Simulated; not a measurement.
Step 5 of the relaxation of C on the Al site (broken-bond start) in zinc-blende AlN, charge +1: positions (Å) and forces (eV/Å). All values below come from PBE, PAW (plane waves to 420 eV). 2×2×2 shifted k-points, no spin polarisation. The relaxation began from the geometry relaxed at the charge before, with small random moves. Other starts of this defect can end lower.

```
64
Lattice="8.8062 0.0000 0.0000 0.0000 0.0000 -8.8062 0.0000 8.8062 0.0000" Properties=species:S:1:pos:R:3:forces:R:3 pbc="T T T"
C     -0.1973     0.2063     0.1987   -0.0345    0.0378    0.0248
Al     0.0419     2.1840    -2.1462   -0.0173    0.0251    0.0000
Al     2.1474     2.1845    -0.0412    0.0028    0.0225    0.0286
Al     2.1798    -0.0204    -2.1785    0.1117    0.1640   -0.1127
N      1.0862     3.3290    -1.0849   -0.0069   -0.0063   -0.0027
N      1.0921     1.1093    -3.2811   -0.0093   -0.0431    0.0418
N      3.2823     1.1093    -1.0906   -0.0396   -0.0396   -0.0020
N      3.3005     3.3008    -3.2999   -0.0093    0.0102    0.0106
Al    -0.0091     4.4376     0.0098    0.0031   -0.0082    0.0057
Al     0.0287     6.6358    -2.1784   -0.1502   -0.1098   -0.1138
Al     2.1795     6.6356    -0.0281    0.1139   -0.1072    0.1585
Al     2.2013     4.4183    -2.2008    0.0061   -0.0382   -0.0033
N      1.1185     7.6968    -1.1175   -0.1287    0.1240    0.1288
N      1.0974     5.5023    -3.3124    0.0095    0.0456    0.0476
N      3.3132     5.5020    -1.0967   -0.0448    0.0472   -0.0123
N      3.3135     7.7177    -3.3124   -0.0469   -0.0156    0.0481
Al    -0.0091     0.0179    -4.3762    0.0023    0.0052   -0.0116
Al    -0.0711     2.2286    -6.5856    0.0190   -0.0988   -0.0995
Al     2.1849     2.2039    -4.3951    0.0110   -0.0094   -0.0051
Al     2.1468    -0.0328    -6.6302    0.0064    0.0245    0.0264
N      1.0857     3.2859    -5.5286   -0.0067    0.0147    0.0140
N      0.8292     0.9463    -7.8677    0.1814    0.0867    0.0836
N      3.2538     1.1000    -5.5321   -0.0019   -0.0039    0.0104
N      3.2542     3.2821    -7.7141   -0.0037    0.0134   -0.0085
Al    -0.0030     4.4123    -4.4018   -0.0225   -0.0129   -0.0134
Al     0.0420     6.6671    -6.6294   -0.0215    0.0079    0.0189
Al     2.2015     6.6139    -4.3961    0.0048   -0.0046   -0.0387
Al     2.1854     4.4193    -6.6106    0.0075   -0.0078   -0.0050
N      1.0858     7.7295    -5.4855   -0.0038   -0.0041   -0.0015
N      1.0919     5.5329    -7.7049   -0.0094    0.0405   -0.0413
N      3.3008     5.5146    -5.5136   -0.0115    0.0100    0.0097
N      3.2819     7.7237    -7.7047   -0.0368   -0.0043   -0.0430
Al     4.3776     0.0178     0.0099    0.0033    0.0053    0.0062
Al     4.3961     2.2041    -2.1847   -0.0042   -0.0107    0.0006
Al     6.5865     2.2284     0.0718    0.0996   -0.1001   -0.0154
Al     6.6305    -0.0328    -2.1466   -0.0215    0.0262    0.0016
N      5.5294     3.2859    -1.0848   -0.0111    0.0134    0.0013
N      5.5324     1.1002    -3.2534   -0.0015   -0.0048    0.0057
N      7.8692     0.9464    -0.8285   -0.0908    0.0842   -0.1785
N      7.7155     3.2821    -3.2532    0.0002    0.0088    0.0065
Al     4.4029     4.4124     0.0037    0.0085   -0.0157    0.0288
Al     4.3972     6.6135    -2.2008    0.0346   -0.0013   -0.0021
Al     6.6307     6.6678    -0.0414   -0.0225    0.0018    0.0278
Al     6.6118     4.4191    -2.1844    0.0030   -0.0048   -0.0053
N      5.4863     7.7295    -1.0850    0.0058   -0.0053   -0.0012
N      5.5147     5.5144    -3.2997   -0.0062    0.0104    0.0108
N      7.7060     5.5330    -1.0908    0.0374    0.0411    0.0028
N      7.7057     7.7238    -3.2811    0.0398   -0.0003    0.0416
Al     4.4029     0.0119    -4.4020    0.0085    0.0299   -0.0172
Al     4.3697     2.2195    -6.5947    0.0098   -0.0094   -0.0052
Al     6.5957     2.2195    -4.3687    0.0062   -0.0073   -0.0163
Al     6.5871     0.0798    -6.5859    0.0949   -0.0171   -0.0981
N      5.5003     3.3148    -5.4995    0.0019    0.0034    0.0022
N      5.4783     1.1227    -7.6911    0.0002   -0.0076   -0.0117
N      7.6923     1.1228    -5.4773    0.0093   -0.0060    0.0052
N      7.6920     3.3368    -7.6914    0.0105    0.0052   -0.0088
Al     4.3976     4.4179    -4.3965    0.0067   -0.0124   -0.0109
Al     4.3963     6.6297    -6.6102   -0.0042    0.0029   -0.0123
Al     6.6115     6.6300    -4.3949    0.0072   -0.0054   -0.0048
Al     6.5957     4.4456    -6.5950    0.0043   -0.0165   -0.0028
N      5.5297     7.7295    -5.5285   -0.0130    0.0014    0.0138
N      5.5327     5.5611    -7.7143   -0.0037    0.0062   -0.0055
N      7.7152     5.5609    -5.5316    0.0015    0.0047    0.0065
N      7.8692     7.9858    -7.8683   -0.0895   -0.1851    0.0916
```

The cell's energy here lies 0.30 eV above the relaxed end, reached after 11 steps.
